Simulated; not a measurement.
Starting geometry of a relaxation of a model of amorphous Si30N41 on silicon (001), as a machine-learned potential (CHGNet) left it. It is a model cell: composition and starting density were chosen by hand.

```
CELL_PARAMETERS angstrom
      7.73575     0.00000     0.00000
      0.00000     7.73575     0.00000
      0.00000     0.00000    25.61830
ATOMIC_POSITIONS crystal
  Si 0.98344 0.92297 0.94904
  Si 0.24483 0.51938 0.01806
  Si 0.75038 0.96417 0.02377
  Si 0.77873 0.50652 0.01092
  Si 0.08931 0.98981 0.07537
  Si 0.00504 0.50752 0.07030
  Si 0.40011 0.01424 0.06606
  Si 0.50964 0.50824 0.06253
  Si 0.99793 0.24754 0.11920
  Si 0.00705 0.74786 0.12518
  Si 0.48607 0.25584 0.11823
  Si 0.49400 0.75882 0.11772
  Si 0.24179 0.24960 0.17422
  Si 0.25312 0.74322 0.17756
  Si 0.73855 0.24840 0.16998
  Si 0.74142 0.75372 0.17214
  Si 0.24411 0.99743 0.22847
  Si 0.23068 0.49146 0.22904
  Si 0.74147 0.00410 0.22399
  Si 0.72543 0.49776 0.22518
  Si 0.98394 0.99788 0.27975
  Si 0.96881 0.48534 0.27957
  Si 0.50039 0.01262 0.27992
  Si 0.47088 0.48775 0.28455
  Si 0.96074 0.23462 0.33764
  Si 0.97917 0.74403 0.32590
  Si 0.47040 0.24899 0.33749
  Si 0.39104 0.69130 0.34188
  Si 0.21387 0.20148 0.38475
  Si 0.25381 0.80063 0.42260
  Si 0.70596 0.22156 0.39348
  Si 0.63720 0.83610 0.38832
  Si 0.25324 0.94700 0.87215
  Si 0.63291 0.90173 0.76190
  Si 0.72142 0.91071 0.64616
  Si 0.38531 0.45946 0.72157
  Si 0.22866 0.41107 0.62285
  Si 0.06984 0.62376 0.86247
  Si 0.61418 0.06468 0.90707
  Si 0.06532 0.29772 0.92434
  Si 0.83938 0.32077 0.65589
  Si 0.98865 0.59942 0.41087
  Si 0.67749 0.37139 0.91138
  Si 0.68065 0.19704 0.79568
  Si 0.27670 0.11275 0.76403
  Si 0.34173 0.06633 0.56907
  Si 0.96843 0.90902 0.55562
  Si 0.75824 0.69524 0.94171
  Si 0.07056 0.09628 0.47781
  Si 0.98294 0.53542 0.75314
  Si 0.72212 0.61382 0.57233
  Si 0.01301 0.92499 0.77673
  Si 0.08727 0.58136 0.52183
  Si 0.20158 0.38591 0.78888
  Si 0.95446 0.36275 0.46722
  Si 0.36326 0.72140 0.61610
  Si 0.58992 0.23919 0.59565
  Si 0.48974 0.71163 0.85666
  Si 0.38616 0.22871 0.99173
  Si 0.63868 0.59184 0.73253
  Si 0.68581 0.10181 0.48579
  Si 0.10960 0.02699 0.65508
  N  0.72986 0.41417 0.60049
  N  0.59024 0.76325 0.60181
  N  0.81293 0.01913 0.78139
  N  0.29664 0.93332 0.62486
  N  0.58738 0.70820 0.79383
  N  0.82117 0.45978 0.71254
  N  0.90805 0.69025 0.54828
  N  0.97943 0.70587 0.79632
  N  0.53757 0.85428 0.32497
  N  0.49915 0.07886 0.76735
  N  0.68921 0.13848 0.64881
  N  0.97901 0.95082 0.01587
  N  0.66908 0.80583 0.70265
  N  0.05711 0.27155 0.64312
  N  0.52673 0.23238 0.94191
  N  0.12466 0.69915 0.46640
  N  0.86038 0.35246 0.94978
  N  0.13356 0.99532 0.72070
  N  0.17339 0.72136 0.36071
  N  0.19969 0.02038 0.42690
  N  0.20953 0.34854 0.97310
  N  0.11377 0.06263 0.91608
  N  0.09075 0.40410 0.86473
  N  0.74414 0.93406 0.94861
  N  0.23093 0.58486 0.57469
  N  0.17340 0.01176 0.81431
  N  0.37193 0.26419 0.60047
  N  0.70167 0.21795 0.86220
  N  0.45911 0.71374 0.41004
  N  0.32225 0.56580 0.66517
  N  0.62014 0.58734 0.89834
  N  0.26790 0.71735 0.86722
  N  0.16326 0.01828 0.53539
  N  0.96267 0.72322 0.91473
  N  0.93731 0.92491 0.62324
  N  0.87416 0.00952 0.50406
  N  0.47770 0.93345 0.87709
  N  0.84149 0.73487 0.38157
  N  0.72667 0.31243 0.46051
  N  0.55312 0.09754 0.54144
  N  0.64943 0.02424 0.42288
```

Level of theory: PBE, scalar-relativistic without spin-orbit coupling (plane waves to 420 eV, PAW). Sampling: a 2×2×1 Γ-centred mesh; Fermi-Dirac width 0.05 eV; collinear spin, started from a total moment of 1 μB (the moments died out). The cell may change along c alone.

Cut-offs for bonds: Si-Si 2.60 Å, Si-N 2.10 Å, N-N 1.70 Å. Two cations that share two anions don't count as bonded, nor two that share one unless they lie closer than Si-Si 2.38 Å.

Question: What does the relaxation do?

Answer: The energy falls by 40 meV/atom in 23 steps, and the largest force component goes from 2.51 to 0.026 eV/Å. The calculation finished and met its thresholds. The volume changes by -0.7 %, to 1522.7 Å³ (the energy change holds a step of up to some meV/atom where a fresh plane-wave basis is taken at the new cell). Stress components of up to 2.3 GPa stay. Mean coordination at one set of cut-offs (Si counts both Si and N neighbours; crystal and film together): Si 3.82 to 3.89, N 3.00 to 3.05.

Question: Which 6 atoms move most, and how (Å, apart from the cell's own change and a common shift)?

Answer: 
| atom | dx | dy | dz |
|---|---|---|---|
| Si50 | -0.41 | -0.63 | 0.36 |
| Si2 | 0.09 | 0.39 | -0.33 |
| Si3 | -0.02 | -0.48 | 0.05 |
| Si29 | -0.01 | 0.35 | 0.17 |
| Si44 | 0.36 | 0.02 | 0.10 |
| N88 | 0.15 | -0.27 | -0.02 |
